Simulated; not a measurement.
MgS: transverse stress against strain

MgS (rock salt, Fm-3m, 17.879 Å³/atom at rest, cube axes along x, y and z) under a strain ε along a cube axis (axis z), the other axes held. PBE in a plane-wave DFT program (PAW, default set), 420 eV, 11×11×11 Γ-centred mesh, Fermi-Dirac smearing 0.05 eV; ions are relaxed within the symmetry of each cell. Stress is positive for a compressed cell.

Here s stands for strain and y for stress xx.

```csv
strain (%),stress xx (GPa)
-3.00,?
-1.50,0.65
-1.00,0.43
-0.50,0.21
0.00,0.00
0.50,-0.20
1.00,-0.40
1.50,-0.60
```

Fit y of the 7 rows that show it with a straight line. Means: s 0, y 0.013. About the means, the sum of products is -2.9100 and the sum of squares of s is 7.0000; the slope is their ratio. Least squares gives y = 0.013 - 0.4157·s. Residuals (row less fit): 0.013, 0.001, -0.011, -0.013, -0.005, 0.003, 0.011; standard error 0.011 (degrees of freedom: 5). The slope gives the elastic constant C12 = 42 ± 0.4 GPa.

### Question
Predict the withheld y at s = -3.00 from the fit, and compare with the calculation.

### Answer
y = 0.013 - 0.4157 × (-3.0) = 1.260 GPa. The calculation gives 1.34 GPa, 0.080 GPa above the prediction (4.1 % of the range of y in the table). The row lies outside the fitted rows, so this is an extrapolation. From the scatter of the fitted rows alone, a prediction at this place has a standard error of 0.017 GPa, so the miss is 4.7 times that.

One order more, fitted to all 13 runs of the series, follows each within 0.01, so the miss is the next term of a smooth law. Rows are the converged runs of the series near zero and its far end; series whose fitted rows scatter by over a few per cent of the range, as at a crossing or softening among them, aren't shown in this form. Most that stay on the fit to the last digits aren't either.
